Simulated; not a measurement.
We consider YN (model structure, started from the HgO type, Fm-3m, No. 225, 6 atoms in the cell), described by PBE-D3(BJ) (plane waves, PAW).

Settings: plane-wave cutoff 520 eV, 12×12×4 k mesh (along the axes of the cell as run), Fermi–Dirac smearing 0.01 eV, scalar-relativistic PAW data made under PBE.

Cell (relaxed at this level):

```
CELL_PARAMETERS angstrom
      3.44290     0.00000     0.00000
     -1.72145     2.98164     0.00000
      0.00000     0.00000     8.43310
ATOMIC_POSITIONS crystal
  Y  0.33333 0.33333 0.50000
  Y  0.66667 0.00000 0.83333
  Y  0.00000 0.66667 0.16667
  N  0.33334 0.33334 0.00000
  N  0.66666 0.00000 0.33333
  N  0.00000 0.66666 0.66667
```

**Question.** Predict the band gap, smallest direct gap on the k points sampled and direct gap at Γ.

**Answer.** 
* **band gap**: 0.17 eV
* **smallest direct gap on the k points sampled**: 0.55 eV
* **direct gap at Γ**: 3.16 eV

Spin–orbit coupling is not included.

Static lattice: no zero-point or thermal effects.

A model structure was made by putting elements into a prototype or built by hand; here it ended with the formula and space group of a phase in our tables.
